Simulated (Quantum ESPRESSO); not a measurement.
Quantum ESPRESSO 7.5, DFT, PBE, plane waves, PseudoDojo 0.5 standard norm-conserving PBE (local tails restored to the Coulomb form): unreconstructed Si(100) slab of 6 layers, 1x1, atoms displaced (Si6), unrelaxed, 6 atoms. Basis and mesh were picked for this test and aren't claimed converged.

* **cell**: 3.84, 3.84, 30.79 Å; 90, 90, 90°
* **distance to the nearest atom**: 2.30 to 2.38 Å
* **task**: scf
* **k mesh**: 6×6×1
* **ecutwfc**: 36 Ry
* **ecutrho**: 144 Ry
* **occupations**: smearing
* **smearing**: mv
* **degauss**: 0.02 Ry
* **conv_thr**: 6e-09 Ry
* **tprnfor**: true
* **tstress**: false
* **k-point pools (-nk)**: 8
* **diagonalization**: david (default)
* **k-points computed**: 20
* **bands**: 16
* **electrons**: 24
* **G-vectors of the density**: 89319
* **FFT grid**: 27×27×225

Settings of this run: mixing_mode = plain, mixing_beta = 0.7, mixing_ndim = 2; 8 ranks.

```
SCF iteration  band solver's avg # of iterations (first pass)  estimated scf accuracy (Ry)
-------------  ----------------------------------------------  ---------------------------
1                                                         3.4                   0.24882002
2                                                         4.9                   2.81639963
3                                                         4.9                   0.22161565
4                                                         5.5                   7.54662125
5                                                         3.6                   0.06409916
6                                                         4.5                   0.21132090
7                                                         2.0                   0.01556882
8                                                         2.5                   0.00044825
9                                                        11.9                   0.00068525
10                                                        2.1                   0.00007883
11                                                        2.5                   0.00164426
12                                                        3.4                   0.00181636
13                                                        2.4                   0.00001544
14                                                        4.3                   0.00059735
15                                                        3.9                   0.00003348
16                                                        1.4                   0.00000088
17                                                        3.5                   0.00000088
18                                                        2.0                   0.00000182
19                                                        2.0                   0.00000142
20                                                        2.0                   0.00000481
21                                                        2.0                   0.00000092
22                                                        1.0                   0.00000017
23                                                        3.0                   0.00000116
24                                                        2.0                   0.00000034
25                                                        2.0                   0.00000008
26                                                        2.1                   0.00000129
27                                                        2.0                   0.00000005
28                                                        1.1                   0.00000003
29                                                        2.0                   0.00000002
30                                                        1.1                      7.9E-10
```

It converged after 30 SCF iterations.

Q: Which change of one setting makes this cycle converge in far fewer steps?

A: One answer among several that fit: mixing_ndim = 8 (default) (13 SCF iterations) or mixing_ndim = 4 (14 SCF iterations) or mixing_ndim = 16 (14 SCF iterations), all else kept. The first change moves the result by: energy under 0.001 meV/atom, forces (largest component) 0.25 meV/Å. Counts are of single runs.
